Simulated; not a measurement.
**A computed series for Ga2O3: response to strain**

Take Ga$_{2}$O$_{3}$ in the corundum structure (space group R-3c, No. 167; a = 5.058 Å, c = 13.623 Å (hexagonal axes)) as the base. Axes: x lies along a and z along c of the hexagonal cell.

Strains are applied to the cell and any free atomic positions relax.

Calculations: PBE, PAW, 420 eV (no spin-orbit coupling).

Notes on the quantities. energy relative to the base: free energy F.

```tsv
case	smallest direct gap	gap character	energy relative to the base
base	2.63 eV	–	0 meV/atom
tensor shear ε_xz = +2.00 %	2.62 eV	indirect, k = (0.125, -0.125, 0) in the run's primitive reciprocal basis → Γ	+3.6 meV/atom
tensor shear ε_xz = +1.20 %	2.63 eV	indirect, k = (0.125, -0.125, 0) in the run's primitive reciprocal basis → Γ	+1.3 meV/atom
tensor shear ε_xz = +1.60 %	2.62 eV	indirect, k = (0.125, -0.125, 0) in the run's primitive reciprocal basis → Γ	+2.3 meV/atom
tensor shear ε_xz = +0.40 %	2.63 eV	indirect, k = (0.125, 0, -0.125) in the run's primitive reciprocal basis → Γ	+0.1 meV/atom
tensor shear ε_xz = +0.80 %	2.63 eV	indirect, k = (0.125, -0.125, 0) in the run's primitive reciprocal basis → Γ	+0.6 meV/atom
```

No phonon test of stability was made. Labels are those of the standard path for the cell's own space group.
